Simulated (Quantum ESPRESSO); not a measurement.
Output of a Quantum ESPRESSO run (abridged):

```
     file Y.pbe-spn-kjpaw_psl.1.0.0.UPF: wavefunction(s)  4S 4P renormalized
     Message from routine setup:
     using ibrav=0 with symmetry is DISCOURAGED, use correct ibrav instead
     G-vector sticks info
     --------------------
     sticks:   dense  smooth     PW     G-vecs:    dense   smooth      PW
     Sum         979     559    163                80277    34779    5673

     bravais-lattice index     =            0
     lattice parameter (alat)  =       6.7391  a.u.
     unit-cell volume          =     852.8176 (a.u.)^3
     number of atoms/cell      =            4
     number of atomic types    =            1
     number of electrons       =        44.00
     number of Kohn-Sham states=           26
     kinetic-energy cutoff     =      45.0000  Ry
     charge density cutoff     =     315.0000  Ry
     scf convergence threshold =      1.0E-09
     mixing beta               =       0.7000
     number of iterations used =            8  plain     mixing
     Exchange-correlation= SLA  PW   PBX  PBC
                           (   1   4   3   4   0   0   0)

     crystal axes: (cart. coord. in units of alat)
               a(1) = (   1.000000   0.000000   0.000000 )
               a(2) = (  -0.500000   0.866025   0.000000 )
               a(3) = (   0.000000   0.000000   3.217507 )

     reciprocal axes: (cart. coord. in units 2 pi/alat)
               b(1) = (  1.000000  0.577350 -0.000000 )
               b(2) = (  0.000000  1.154701  0.000000 )
               b(3) = (  0.000000 -0.000000  0.310800 )

     ./Y.pbe-spn-kjpaw_psl.1.0.0.UPF
     Pseudo is Projector augmented-wave + core cor, Zval = 11.0
     Shape of augmentation charge: PSQ
     Using radial grid of 1223 points,  6 beta functions with:
     Q(r) pseudized with 0 coefficients

     atomic species   valence    mass     pseudopotential
     Y                11.00    88.90580     Y ( 1.00)

     24 Sym. Ops., with inversion, found (12 have fractional translation)

   Cartesian axes

     site n.     atom                  positions (alat units)
         1        Y      tau(   1) = (   0.0000000   0.0000000   0.0000000  )
         2        Y      tau(   2) = (   0.0000000   0.0000000   1.6087533  )
         3        Y      tau(   3) = (   0.0000000   0.5773503   0.8043766  )
         4        Y      tau(   4) = (   0.5000000   0.2886751   2.4131299  )

     number of k points=    38  Methfessel-Paxton smearing, width (Ry)=  0.0147
                       cart. coord. in units 2pi/alat
        k(    1) = (   0.0000000   0.0000000   0.0000000), wk =   0.0046296
        k(    2) = (   0.0000000   0.0000000   0.1035999), wk =   0.0092593
        k(    3) = (   0.0000000   0.0962250   0.0000000), wk =   0.0277778
   [... 35 lines left out ...]

     Dense  grid:    80277 G-vectors     FFT dimensions: (  40,  40, 128)

     Smooth grid:    34779 G-vectors     FFT dimensions: (  30,  30,  96)

     Initial potential from superposition of free atoms

     starting charge      43.9840, renormalised to      44.0000

     Self-consistent Calculation

     iteration #  1     ecut=    45.00 Ry     beta= 0.70
     Davidson diagonalization with overlap
     ethr =  1.00E-02,  avg # of iterations =  2.0

     Threshold (ethr) on eigenvalues was too large:
     Diagonalizing with lowered threshold

     Davidson diagonalization with overlap
     ethr =  2.95E-05,  avg # of iterations =  4.3

     total energy              =   -1130.39773623 Ry
     estimated scf accuracy    <       0.02121214 Ry

     iteration #  2     ecut=    45.00 Ry     beta= 0.70
     Davidson diagonalization with overlap
     ethr =  4.82E-05,  avg # of iterations =  2.0

     total energy              =   -1130.40090829 Ry
     estimated scf accuracy    <       0.00180027 Ry

     iteration #  3     ecut=    45.00 Ry     beta= 0.70
     Davidson diagonalization with overlap
     ethr =  4.09E-06,  avg # of iterations =  5.8

     total energy              =   -1130.39995432 Ry
     estimated scf accuracy    <       0.01160467 Ry

   [... 6 blocks of this kind left out ...]

     iteration # 10     ecut=    45.00 Ry     beta= 0.70
     Davidson diagonalization with overlap
     ethr =  6.79E-10,  avg # of iterations =  4.6

     total energy              =   -1130.40161322 Ry
     estimated scf accuracy    <       0.00000011 Ry

     iteration # 11     ecut=    45.00 Ry     beta= 0.70
     Davidson diagonalization with overlap
     ethr =  2.46E-10,  avg # of iterations =  3.1

     End of self-consistent calculation

          k = 0.0000 0.0000 0.0000 (  4313 PWs)   bands (ev):

   -32.5706 -32.5359 -32.5259 -32.4908 -12.8951 -12.5945 -12.5689 -12.3502
   -12.3502 -12.3066 -12.3066 -12.3059 -12.3059 -12.2617 -12.2617 -12.2488
     5.2651   6.6801   6.6938   8.0445  10.7977  10.8090  10.8558  11.6505
    11.6505  11.7088

          k = 0.0000 0.0000 0.1036 (  4330 PWs)   bands (ev):

   -32.5654 -32.5513 -32.5104 -32.4961 -12.8542 -12.7410 -12.4176 -12.3443
   -12.3443 -12.3283 -12.3283 -12.2947 -12.2840 -12.2840 -12.2677 -12.2677
     5.4462   5.9560   7.4294   7.9076  10.5847  10.6741  11.2879  11.7173
    11.7173  11.7406

   [... 36 blocks of this kind left out ...]

     the Fermi energy is    10.0113 ev

!    total energy              =   -1130.40161323 Ry
     estimated scf accuracy    <          2.0E-10 Ry
     smearing contrib. (-TS)   =       0.00003097 Ry
     internal energy E=F+TS    =   -1130.40164420 Ry

     The total energy is F=E-TS. E is the sum of the following terms:
     one-electron contribution =     -72.57290647 Ry
     hartree contribution      =      51.47479756 Ry
     xc contribution           =     -71.45262785 Ry
     ewald contribution        =    -233.98944375 Ry
     one-center paw contrib.   =    -803.86146369 Ry

     convergence has been achieved in  11 iterations

     Forces acting on atoms (cartesian axes, Ry/au):

     atom    1 type  1   force =     0.00000000    0.00000000    0.00000000
   [... zero for the other atoms too ...]

     Total force =     0.000000     Total SCF correction =     0.000000

          total   stress  (Ry/bohr**3)                   (kbar)     P=        9.92
   0.00006734  -0.00000000  -0.00000000            9.91       -0.00       -0.00
  -0.00000000   0.00006734  -0.00000000           -0.00        9.91       -0.00
   0.00000000   0.00000000   0.00006760            0.00        0.00        9.95

   JOB DONE.
```

Reconstruct the input of this run.

Other spellings and defaults could give the same log, and not every line can be read from it. The input that was run (DFT, PBE, plane waves, PSlibrary PAW (PBE) pseudopotentials):

```fortran
&CONTROL
 calculation = 'scf',
 outdir = './out',
 pseudo_dir = './',
 tprnfor = .true.,
 tstress = .true.,
/
&SYSTEM
 ibrav = 0,
 nat = 4,
 ntyp = 1,
 ecutwfc = 45,
 ecutrho = 315,
 occupations = 'smearing',
 smearing = 'mp',
 degauss = 0.0147,
/
&ELECTRONS
 conv_thr = 1.0d-9,
 mixing_beta = 0.7,
/
ATOMIC_SPECIES
Y     88.9058  Y.pbe-spn-kjpaw_psl.1.0.0.UPF
ATOMIC_POSITIONS {angstrom}
Y     0.00000000    0.00000000    0.00000000
Y     0.00000000    0.00000000    5.73710250
Y     0.00000000    2.05893454    2.86855125
Y     1.78308961    1.02946727    8.60565375
K_POINTS {automatic}
12 12 3  0 0 0
CELL_PARAMETERS {angstrom}
   3.56617923     0.00000000     0.00000000
  -1.78308961     3.08840180     0.00000000
   0.00000000     0.00000000    11.47420500
```

The starting cell was generated: these elements placed on a structure prototype, without a prior relaxation; it need not be a known phase or ordering of this composition. Its lattice was rescaled by a random factor within 2.5 % of one.
